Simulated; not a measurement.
Start of a relaxation of (ZnS)9/(ZnSe)1 wurtzite (11-20) superlattice on ZnSe (ZnS and ZnSe held in this type, which need not be the stable form):

```
CELL_PARAMETERS angstrom
      7.01030     0.00000     0.00000
      0.00000     6.64665     0.00000
      0.00000     0.00000    18.71758
ATOMIC_POSITIONS crystal
  Zn 0.00000 0.00000 0.00000
  S  0.00000 0.37600 0.00000
  Zn 0.66667 0.50000 0.00000
  S  0.66667 0.87600 0.00000
  Zn 0.50000 0.00000 0.09910
  S  0.50000 0.37600 0.09910
  Zn 0.16667 0.50000 0.09910
  S  0.16667 0.87600 0.09910
  Zn 0.00000 0.00000 0.19819
  S  0.00000 0.37600 0.19819
  Zn 0.66667 0.50000 0.19819
  S  0.66667 0.87600 0.19819
  Zn 0.50000 0.00000 0.29729
  S  0.50000 0.37600 0.29729
  Zn 0.16667 0.50000 0.29729
  S  0.16667 0.87600 0.29729
  Zn 0.00000 0.00000 0.39639
  S  0.00000 0.37600 0.39639
  Zn 0.66667 0.50000 0.39639
  S  0.66667 0.87600 0.39639
  Zn 0.50000 0.00000 0.49548
  S  0.50000 0.37600 0.49548
  Zn 0.16667 0.50000 0.49548
  S  0.16667 0.87600 0.49548
  Zn 0.00000 0.00000 0.59458
  S  0.00000 0.37600 0.59458
  Zn 0.66667 0.50000 0.59458
  S  0.66667 0.87600 0.59458
  Zn 0.50000 0.00000 0.69368
  S  0.50000 0.37600 0.69368
  Zn 0.16667 0.50000 0.69368
  S  0.16667 0.87600 0.69368
  Zn 0.00000 0.00000 0.79278
  S  0.00000 0.37600 0.79278
  Zn 0.66667 0.50000 0.79278
  S  0.66667 0.87600 0.79278
  Zn 0.50000 0.00000 0.89639
  Se 0.50000 0.37600 0.89639
  Zn 0.16667 0.50000 0.89639
  Se 0.16667 0.87600 0.89639
```

The numbers are results of PBE (plane waves to 420 eV, PAW), not measurements. No spin–orbit coupling. Its k-point mesh 4×4×2, Fermi–Dirac width 0.01 eV.

Held fixed: cell quantities a, b, angles; free forces relaxed under 0.02 eV/Å.

Question: What does it relax into, and how much energy is released?

Answer: The energy falls by 0.361 eV, and the end has space group Pmc2_1, which the start had and the run cannot lower.

```
CELL_PARAMETERS angstrom
      7.01030     0.00000     0.00000
      0.00000     6.64665     0.00000
      0.00000     0.00000    18.75599
ATOMIC_POSITIONS crystal
  Zn 0.99659 0.00550 0.00143
  S  0.99088 0.37207 0.99968
  Zn 0.67008 0.50550 0.00143
  S  0.67578 0.87207 0.99968
  Zn 0.49892 0.00444 0.09847
  S  0.49166 0.37387 0.09917
  Zn 0.16775 0.50444 0.09847
  S  0.17501 0.87387 0.09917
  Zn 0.00026 0.00379 0.19825
  S  0.99171 0.37407 0.19770
  Zn 0.66641 0.50379 0.19825
  S  0.67496 0.87407 0.19770
  Zn 0.50051 0.00360 0.29709
  S  0.49139 0.37377 0.29727
  Zn 0.16615 0.50360 0.29709
  S  0.17528 0.87377 0.29727
  Zn 0.00038 0.00370 0.39639
  S  0.99142 0.37383 0.39639
  Zn 0.66629 0.50370 0.39639
  S  0.67525 0.87383 0.39639
  Zn 0.50051 0.00360 0.49568
  S  0.49139 0.37377 0.49551
  Zn 0.16615 0.50360 0.49568
  S  0.17528 0.87377 0.49551
  Zn 0.00026 0.00379 0.59453
  S  0.99171 0.37407 0.59508
  Zn 0.66641 0.50379 0.59453
  S  0.67496 0.87407 0.59508
  Zn 0.49892 0.00444 0.69431
  S  0.49166 0.37387 0.69360
  Zn 0.16775 0.50444 0.69431
  S  0.17501 0.87387 0.69360
  Zn 0.99659 0.00550 0.79134
  S  0.99088 0.37207 0.79309
  Zn 0.67008 0.50550 0.79134
  S  0.67578 0.87207 0.79309
  Zn 0.51386 0.98992 0.89639
  Se 0.49510 0.37034 0.89639
  Zn 0.15281 0.48992 0.89639
  Se 0.17157 0.87034 0.89639
```
